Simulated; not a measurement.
## BaTe with two functionals, uniaxial strain ε_yy = +2.09 %

Consider BaTe in the rock salt structure (space group Fm-3m, No. 225; a = 7.0647 Å). Axes: x, y, z lie along the cube axes.

(Cell as relaxed with PBE.)

Levels (PAW): PBE (420 eV, no spin-orbit coupling); PBEsol (420 eV, without spin-orbit coupling).

Each level relaxes its own structure.

```tsv
base	PBE	PBEsol
volume per atom	44.08 Å³	41.81 Å³
lattice parameter a	7.065 Å	6.941 Å
band gap	1.66 eV	1.46 eV
```

Perturbation: uniaxial strain ε_yy = +2.09 %, all other strain components held at zero, atoms relaxed at fixed cell.

| quantity | PBE | PBEsol |
|---|---|---|
| valley order (the lowest conduction-band minima on the path, energy above the VBM, named in the base's zone) | X along [010] 1.68 eV; X along [100] 1.68 eV; Γ 2.76 eV | ___ |
| shift of the gap caused by the change | +0.02 eV | ___ |
| valence-band top at Γ (three highest levels, from the VBM) | 0.00, 0.00, -0.04 eV | ___ |
| energy relative to the base (free energy F) | +3.7 meV/atom | ___ |

Given the PBE results, estimate those of PBEsol.


- valley order (the lowest conduction-band minima on the path, energy above the VBM, named in the base's zone), PBEsol: X along [100] 1.49 eV; X along [010] 1.49 eV; Γ 2.80 eV
- shift of the gap caused by the change, PBEsol: +0.03 eV
- valence-band top at Γ (three highest levels, from the VBM), PBEsol: 0.00, 0.00, -0.05 eV
- energy relative to the base (free energy F), PBEsol: +4.1 meV/atom

They order the valleys differently; PBE's energy relative to the base lies 0.4 meV/atom below PBEsol's. Neither level is exact; PBEsol is the comparison here, not a measurement.

With Te present, leaving out spin-orbit coupling can change the band edges. Whether these cells are dynamically stable was not tested.
